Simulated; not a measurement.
The (10-11) face of hexagonal (lonsdaleite) Si can be cut between different planes. Symmetric, stoichiometric slabs relaxed in the 1x1 cell (27.7 Å²): top plane Si, 0.61 Å over the next in the ideal cut; top plane Si, 1.36 Å over the next in the ideal cut.

Computed with PBE (plane waves to 420 eV, PAW).

Put the candidates in order of surface energy, lowest first, for PBE.

the cut with an outer spacing of 1.36 Å (1.45 J/m²; one new Si–Si bond per cell formed on each face), the cut with an outer spacing of 0.61 Å (1.49 J/m²)
